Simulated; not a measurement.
Base system: CaSe in the rock salt structure (space group Fm-3m, No. 225; a = 5.9579 Å). Axes: x, y, z lie along the cube axes.

Method: PBE (plane waves to 420 eV, PAW, no spin-orbit coupling).

Strains are applied to the cell and any free atomic positions relax; under biaxial strain the out-of-plane vector relaxes too.

One change was made to it. Results:

| quantity | base | after |
|---|---|---|
| band gap | 2.08 eV | 2.10 eV |
| energy relative to the base (free energy F) | 0 meV/atom | +0.5 meV/atom |

Q: What was done to the base?
A) biaxial strain +3.00 %, plane normal [001], relaxed out of plane
B) biaxial strain −3.00 %, plane normal [001], relaxed out of plane
C) biaxial strain −1.00 %, plane normal [001], relaxed out of plane
D) biaxial strain +2.50 %, plane normal [001], relaxed out of plane
E) biaxial strain +0.50 %, plane normal [001], relaxed out of plane

A: E, biaxial strain +0.50 %, plane normal [001], relaxed out of plane. For comparison, the band gap in the other runs: biaxial strain −3.00 %, plane normal [001], relaxed out of plane gives 1.95 eV; biaxial strain −1.00 %, plane normal [001], relaxed out of plane gives 2.04 eV; biaxial strain +2.50 %, plane normal [001], relaxed out of plane gives 2.16 eV; biaxial strain +3.00 %, plane normal [001], relaxed out of plane gives 2.17 eV.

No phonon test of stability was made.

The program is a quantum-chemistry and plane-wave code.
